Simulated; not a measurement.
# HgF2: band gap against strain

HgF2 (fluorite, Fm-3m, 14.160 Å³/atom and stress up to 0.01 GPa in the relaxed cell, cube axes along x, y and z) under an engineering shear γ in the xy plane. PBEsol in a plane-wave DFT program (PAW, default set), 420 eV, 10×10×10 Γ-centred mesh, Fermi-Dirac smearing 0.05 eV; ions are relaxed, or left where forces stay under 0.02 eV/Å, within the symmetry of each cell. Gaps are the smallest over the k-mesh and a band path, without spin-orbit coupling; in all rows the valence edge lies at Γ and the conduction edge at Γ.

Here s stands for strain and Eg for gap.

```csv
strain (%),gap (eV)
0.00,0.799
0.58,0.786
1.14,0.774
1.72,0.764
4.00,?
```

**Question.** Fit Eg against s with a straight line, and predict the withheld value at s = 4.00.

**Answer.** Means: s 0.86000, Eg 0.7808. About the means, the sum of products is -0.033460 and the sum of squares of s is 1.6360; the slope is their ratio. Least squares gives Eg = 0.7983 - 0.02045·s. Residuals (row less fit): 0.0007, -0.0004, -0.0010, 0.0009; standard error 0.0011 (degrees of freedom: 2). Over these rows the gap moves by -2.04 ± 0.09 eV per unit strain. At the withheld row, Eg = 0.7983 - 0.02045 × 4.00 = 0.7165 eV. The calculation gives 0.737 eV, 0.0205 eV above the prediction (33.1 % of the range of Eg in the table). The row lies outside the fitted rows, so this is an extrapolation. From the scatter of the fitted rows alone, a prediction at this place has a standard error of 0.0030 eV, so the miss is 6.8 times that.

A polynomial of degree 2 through the 7 other runs of the series gives 0.737 there, so the gap bends smoothly away from the line. Part of that bend may come from the ions: in the fitted rows they stay at their ideal sites, while in the withheld row they are relaxed. The start is a measured cell from the literature; how it stands against other phases or cation orders wasn't checked. Spin-orbit coupling is left out, which can shift this property for HgF2. Rows are the converged runs of the series near zero and its far end; series whose fitted rows scatter by over a few per cent of the range, as at a crossing or softening among them, aren't shown in this form. Most that stay on the fit to the last digits aren't either.
